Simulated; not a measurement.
The program is run on CoIr (P-6m2, 2 atoms in the cell), and the run fails. The aim is a self-consistent single point with DFT, PBEsol, plane waves, default PAW files made with PBE.

Cell that was meant: a = 2.6746 Å, b = 2.6746 Å, c = 4.1025 Å, α = 90.00°, β = 90.00°, γ = 120.00°.

Part of the input:

Input:
```yaml
  atoms:
    - { symbol: Co, position: [0.00000000, 0.00000000, 0.00000000], spin: 3.0 }
    - { symbol: Ir, position: [0.66666700, 0.33333300, 0.50000000] }
basis:
  ecutwfc: 60
kpoints:
  mp_grid:
    grid: [14, 14, 8]
```

Output (repeated stretches shortened):

```
SCF iter   1: F=—  HF=-16157.895772 eV  |F-HF|=—  |Δ(HF+E_count)|=         —  Δρ=1.62e0 (↑1.62e0 ↓1.16e0)  dr2=1.20e3  dr2_m=1.61e1  M=0.066 μB ∫|m|=0.071 μB  β_m=0.30  ethr=3.10e-3  ⟨swp⟩=1.0  Hψ=6458  notcnv=0
Mixer restart at iter 1: flushing history
all-band conjugate gradients solve this SCF's bands
preconditioner: auto → none
   [... lines left out ...]
SCF iter  18: F=—  HF=-15131.380827 eV  |F-HF|=—  |Δ(HF+E_count)|=   3.78e-8  Δρ=1.77e-6 (↑1.77e-6 ↓1.59e-6)  dr2=8.91e-9  dr2_m=5.59e-11  M=-0.000 μB ∫|m|=0.000 μB  β_m=0.74  ethr=1.57e-10  ⟨swp⟩=1.9  Hψ=6814  notcnv=0  defer=29
SCF iter  19: F=-15131.380827 eV  HF=-15131.380827 eV  |F-HF|=8.62e-10  |Δ(HF+E_count)|=   1.70e-9  Δρ=6.30e-7 (↑6.30e-7 ↓5.31e-7)  dr2=9.43e-10  dr2_m=1.26e-11  M=-0.000 μB ∫|m|=0.000 μB  ethr=2.62e-11  ⟨swp⟩=1.2  Hψ=12482  notcnv=0
Error: refused after 19 iterations: one_centre_occupation = 2.44e0 (threshold 2.00e0); read on the Ir atom at site 1 (counted from 0), in its partial waves of l = 1. The loop had accepted its state. The figure is how many electrons the atom's PAW partial-wave expansion lays in one spin orbital inside its sphere. Of a state that the partial waves describe, at an atom whose sphere does not reach far into another's, it is at most what a level can hold: about one, and more with the corrected tetrahedra; the threshold leaves room over one. Most likely the run has filled a ghost state, a level that the dataset's projectors bind and the atom lacks (a dataset that is sound under one [...]
```

**Question.** Diagnose the run.

**Answer.** The fault is this: a cutoff meant in Ry typed as a bare number, read as eV. A bare number is read in the key's own unit, and eV, Ry (13.6 eV) and Ha (27.2 eV) lie far apart, so the setting ends up far from the one that was meant. To fix it, convert the value to the unit that the key expects. The run ended without a result after 19 iterations.

An input that runs soundly differs in these lines (not the only fix; some lines may just follow from the change or write a value another way):
```diff
-basis:
-  ecutwfc: 60
```

With that input, the run converged in 14 iterations: free energy E − TS (on the zero of these files) -16891.9445 eV; Fermi level (on the code's own zero) 22.08 eV; pressure -5.57 GPa; size of the cell's spin moment 1.75 μB (DFT, PBEsol, plane waves, default PAW files made with PBE).

On the sound input: the starting cell comes from a database of computed structures (which also holds hypothetical and non-ambient phases and stackings), without a prior relaxation at this level. With one magnetic atom in the cell only a parallel order is possible. With a pressure of about -6 GPa the cell is away from its equilibrium volume at this level. The program's pressure includes its estimate of the finite-basis (Pulay) stress.
